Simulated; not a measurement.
Consider the energy of configuration A over configuration B. The value is E(A) − E(B). In both slabs the SiC bilayers stack as in the 4H polytype (A, B, C, B), not as in 2H, whose relaxed crystal gives only the in-plane vectors.

Cell A: a slab of composition C16H7Si17 built on SiC (2H, wurtzite, P6₃mc) (0001), with 24 atoms on that crystal's sites, 40 atoms, hexagonal cell of 6.18 Å (33.1 Å²), symmetry P3m1 within 0.02 Å, 12.1 Å thick under 15 Å of vacuum, in-plane vectors held at the crystal's; planes from bottom to top: H4 | C4 | Si4 | C4 | Si4 | C4 | Si4 | Si4C4 | Si | H3, its two faces unlike (dipole correction applied); foreign atoms: four times H bound to 1 C at 1.11 Å; three times H bound to 1 Si at 1.52 Å; spin state with PBE: net moment 0.2 μB a cell, k-point mesh 4×4×1.
```yaml
crystal:
  lattice:
    - [6.18387, 0.00000, 0.00000]
    - [3.09194, 5.35539, 0.00000]
    - [0.00000, 0.00000, 27.15614]
  atoms:
    - { symbol: C, position: [0.00000, 0.00000, 0.33295] }
    - { symbol: Si, position: [0.16662, 0.16662, 0.35492] }
    - { symbol: C, position: [0.00033, 0.49983, 0.33282] }
    - { symbol: Si, position: [0.16662, 0.66676, 0.35492] }
    - { symbol: C, position: [0.49984, 0.00033, 0.33282] }
    - { symbol: Si, position: [0.66676, 0.16662, 0.35492] }
    - { symbol: C, position: [0.49983, 0.49984, 0.33282] }
    - { symbol: Si, position: [0.66667, 0.66667, 0.35453] }
    - { symbol: C, position: [0.16650, 0.16651, 0.42474] }
    - { symbol: Si, position: [0.33333, 0.33333, 0.44782] }
    - { symbol: C, position: [0.16651, 0.66699, 0.42474] }
    - { symbol: Si, position: [0.33526, 0.83237, 0.44820] }
    - { symbol: C, position: [0.66699, 0.16650, 0.42474] }
    - { symbol: Si, position: [0.83237, 0.33526, 0.44820] }
    - { symbol: C, position: [0.66667, 0.66667, 0.42412] }
    - { symbol: Si, position: [0.83237, 0.83237, 0.44820] }
    - { symbol: C, position: [0.33333, 0.33333, 0.51789] }
    - { symbol: Si, position: [0.16652, 0.16652, 0.54035] }
    - { symbol: C, position: [0.33607, 0.83197, 0.51822] }
    - { symbol: Si, position: [0.16652, 0.66696, 0.54035] }
    - { symbol: C, position: [0.83196, 0.33607, 0.51822] }
    - { symbol: Si, position: [0.66696, 0.16652, 0.54035] }
    - { symbol: C, position: [0.83197, 0.83196, 0.51822] }
    - { symbol: Si, position: [0.66667, 0.66667, 0.54454] }
    - { symbol: C, position: [0.16666, 0.16668, 0.61016] }
    - { symbol: Si, position: [0.00000, 0.00000, 0.62177] }
    - { symbol: C, position: [0.16668, 0.66666, 0.61016] }
    - { symbol: Si, position: [0.01137, 0.49432, 0.63717] }
    - { symbol: C, position: [0.66666, 0.16666, 0.61016] }
    - { symbol: Si, position: [0.49431, 0.01137, 0.63717] }
    - { symbol: C, position: [0.66667, 0.66667, 0.61684] }
    - { symbol: Si, position: [0.49432, 0.49431, 0.63717] }
    - { symbol: H, position: [0.00000, 0.00000, 0.29222] }
    - { symbol: H, position: [0.00199, 0.49903, 0.29210] }
    - { symbol: H, position: [0.49898, 0.00199, 0.29210] }
    - { symbol: H, position: [0.49903, 0.49898, 0.29210] }
    - { symbol: Si, position: [0.33333, 0.33333, 0.71290] }
    - { symbol: H, position: [0.20396, 0.59218, 0.73613] }
    - { symbol: H, position: [0.20387, 0.20396, 0.73613] }
    - { symbol: H, position: [0.59218, 0.20387, 0.73613] }
```

Cell B: a slab of composition C16H7Si17 built on SiC (2H, wurtzite, P6₃mc) (0001), with 24 atoms on that crystal's sites, 40 atoms, hexagonal cell of 6.18 Å (33.1 Å²), symmetry P3 within 0.02 Å, 12.3 Å thick under 16 Å of vacuum, in-plane vectors held at the crystal's; planes from bottom to top: H4 | C4 | Si4 | C4 | Si4 | C4 | Si4 | C4 | Si4 | Si | H3, its two faces unlike (dipole correction applied); foreign atoms: four times H bound to 1 C at 1.11 Å; three times H bound to 1 Si at 1.50 Å; spin state with PBE: parallel moments, net moment 3.0 μB a cell, k-point mesh 4×4×1.
```yaml
crystal:
  lattice:
    - [6.18387, 0.00000, 0.00000]
    - [3.09194, 5.35539, 0.00000]
    - [0.00000, 0.00000, 28.04699]
  atoms:
    - { symbol: C, position: [0.00000, 0.00000, 0.32468] }
    - { symbol: Si, position: [0.16673, 0.16671, 0.34590] }
    - { symbol: C, position: [0.00002, 0.49998, 0.32460] }
    - { symbol: Si, position: [0.16671, 0.66655, 0.34590] }
    - { symbol: C, position: [0.50000, 0.00002, 0.32460] }
    - { symbol: Si, position: [0.66655, 0.16673, 0.34590] }
    - { symbol: C, position: [0.49998, 0.50000, 0.32460] }
    - { symbol: Si, position: [0.66667, 0.66667, 0.34585] }
    - { symbol: C, position: [0.16678, 0.16673, 0.41345] }
    - { symbol: Si, position: [0.33333, 0.33333, 0.43637] }
    - { symbol: C, position: [0.16673, 0.66649, 0.41345] }
    - { symbol: Si, position: [0.33326, 0.83334, 0.43616] }
    - { symbol: C, position: [0.66649, 0.16678, 0.41345] }
    - { symbol: Si, position: [0.83340, 0.33326, 0.43616] }
    - { symbol: C, position: [0.66667, 0.66667, 0.41340] }
    - { symbol: Si, position: [0.83334, 0.83340, 0.43616] }
    - { symbol: C, position: [0.33333, 0.33333, 0.50431] }
    - { symbol: Si, position: [0.16659, 0.16637, 0.52658] }
    - { symbol: C, position: [0.33322, 0.83330, 0.50392] }
    - { symbol: Si, position: [0.16637, 0.66705, 0.52658] }
    - { symbol: C, position: [0.83348, 0.33322, 0.50392] }
    - { symbol: Si, position: [0.66705, 0.16659, 0.52658] }
    - { symbol: C, position: [0.83330, 0.83348, 0.50392] }
    - { symbol: Si, position: [0.66667, 0.66667, 0.52619] }
    - { symbol: C, position: [0.16601, 0.16540, 0.59438] }
    - { symbol: Si, position: [0.00000, 0.00000, 0.61856] }
    - { symbol: C, position: [0.16540, 0.66859, 0.59438] }
    - { symbol: Si, position: [0.00046, 0.49942, 0.61587] }
    - { symbol: C, position: [0.66859, 0.16601, 0.59438] }
    - { symbol: Si, position: [0.50012, 0.00046, 0.61587] }
    - { symbol: C, position: [0.66667, 0.66667, 0.59406] }
    - { symbol: Si, position: [0.49942, 0.50012, 0.61587] }
    - { symbol: H, position: [0.00000, 0.00000, 0.28525] }
    - { symbol: H, position: [0.00023, 0.49987, 0.28517] }
    - { symbol: H, position: [0.49990, 0.00023, 0.28517] }
    - { symbol: H, position: [0.49987, 0.49990, 0.28517] }
    - { symbol: Si, position: [0.00000, 0.00000, 0.70340] }
    - { symbol: H, position: [0.83903, 0.25937, 0.72197] }
    - { symbol: H, position: [0.90161, 0.83903, 0.72197] }
    - { symbol: H, position: [0.25937, 0.90161, 0.72197] }
```

All numbers come from an electronic-structure code, plane waves with PAW, the program's default PAW set, cutoff 420 eV, 500 eV for r2SCAN. The structures are at rest with PBE, within the held lattices; other levels are single points on them. Neutral cells; Fermi-Dirac smearing of at most 0.05 eV in the solids, energies taken to zero width. The lattices are those relaxed with PBE or held as stated, so at other levels the solids can be strained, which adds to the spread. Larger cells are relaxed from a start prepared with the learned potential CHGNet, on a coarser mesh till forces fall under 0.03 eV/Å, which some starts already meet. A dispersion term (D3(BJ), or D4 for r2SCAN) was computed beside these levels and is taken off wherever the name lacks it. The PAW files were made for PBE and serve at the other functionals too. Space groups of crystals are read within 0.01 Å. Static lattices, no vibrational contributions. Cells are local rest points, mostly with their start's symmetry. No search over spin orders was made beyond those shown. Values are for these cell sizes. Cell A has symmetry P3m1 within 0.02 Å and got no random move, so less symmetric positions, which may lie lower, weren't tried. Cell B has symmetry P3 within 0.02 Å and got no random move, so less symmetric positions, which may lie lower, weren't tried.

Q: What is the computed value (PBE)?

A: 0.63 eV for A less B, so B lies lower.

Q: How does the value move with the functional?

A: 
```csv
Functional,value (eV),less PBE
r2SCAN,1.18,0.55
```

The levels shown span 0.55 eV, from PBE (0.63) to r2SCAN (1.18).
